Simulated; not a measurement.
A 65-atom cell of B interstitial in silicon, charge −1, off equilibrium (a step of a relaxation). Level of theory: PBE, PAW (plane waves to 420 eV). 2×2×2 shifted k-points, no spin polarisation. The relaxation began from the geometry relaxed at the charge before, with small random moves. Other starts of this defect can end lower.

```
65
Lattice="10.940 0.000 0.000 0.000 10.940 0.000 0.000 0.000 10.940" Properties=species:S:1:pos:R:3 pbc="T T T"
Si     0.005     0.001     0.016
Si     0.004     2.708     2.759
Si     1.400     1.407     1.392
Si     1.381     4.120     4.073
Si     2.708     0.016     2.778
Si     2.728     2.732    -0.017
Si     4.151     1.374     4.078
Si     4.061     4.058     1.425
Si     0.003     0.006     5.468
Si     0.001     2.726     8.218
Si     1.356     1.355     6.849
Si     1.369     4.099     9.572
Si     2.728    -0.004     8.220
Si     2.690     2.679     5.452
Si     4.103     1.361     9.573
Si     4.094     4.088     6.826
Si     0.001     5.466     0.005
Si     0.002     8.200     2.744
Si     1.365     6.847     1.361
Si     1.363     9.556     4.117
Si     2.727     5.504     2.744
Si     2.734     8.201    -0.008
Si     4.104     6.840     4.107
Si     4.098     9.568     1.374
Si    -0.007     5.465     5.488
Si    -0.003     8.197     8.218
Si     1.365     6.828     6.850
Si     1.359     9.569     9.581
Si     2.736     5.463     8.209
Si     2.729     8.191     5.477
Si     4.102     6.817     9.586
Si     4.091     9.553     6.858
Si     5.472    -0.003     0.004
Si     5.516     2.727     2.745
Si     6.852     1.361     1.360
Si     6.850     4.104     4.106
Si     8.202    -0.003     2.744
Si     8.202     2.730    -0.012
Si     9.566     1.364     4.115
Si     9.561     4.098     1.365
Si     5.479    -0.027     5.503
Si     5.467     2.731     8.213
Si     6.834     1.363     6.854
Si     6.820     4.101     9.585
Si     8.206    -0.007     8.217
Si     8.196     2.725     5.478
Si     9.575     1.358     9.582
Si     9.565     4.089     6.849
Si     5.443     5.440     0.034
Si     5.473     8.198     2.742
Si     6.824     6.825     1.370
Si     6.835     9.564     4.105
Si     8.201     5.476     2.738
Si     8.200     8.195     0.014
Si     9.574     6.829     4.106
Si     9.571     9.567     1.376
Si     5.469     5.464     5.467
Si     5.467     8.188     8.223
Si     6.829     6.823     6.843
Si     6.834     9.563     9.581
Si     8.196     5.458     8.217
Si     8.200     8.192     5.477
Si     9.565     6.826     9.582
Si     9.573     9.566     6.838
B      2.237     2.195     3.360
```

Question: Which atoms (counted from 1) feel the largest forces, and how much energy is released by the end of this relaxation?

Answer: 
```tsv
atom	Fx	Fy	Fz	size (eV/Å)
B65	-0.42	-0.40	0.25	0.63
Si4	0.18	-0.03	-0.14	0.23
```
Relaxation lowers the energy by 0.12 eV.
